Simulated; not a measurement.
SiS₂ (Ibam, No. 72), treated with r²SCAN-D4 (plane waves, PAW).

Run with plane-wave cutoff 500 eV, 10×10×10 k mesh, gaussian smearing 0.02 eV, scalar-relativistic PAW data made under PBE.

Cell (relaxed at this level):

```
CELL_PARAMETERS angstrom
     -2.78619     4.79475     2.76192
      2.78619    -4.79475     2.76192
      2.78619     4.79475    -2.76192
ATOMIC_POSITIONS crystal
  Si 0.75000 0.75000 0.00000
  Si 0.25000 0.25000 0.00000
  S  0.88228 0.79063 0.67290
  S  0.11772 0.20937 0.32710
  S  0.61772 0.29063 0.90835
  S  0.38228 0.70937 0.09165
```

Estimate the band gap that the calculation returns.


- band gap: 3.17 eV (on the SCF k mesh)

The computed numbers hold no vibrational or temperature effects.

The program is a first-principles code.
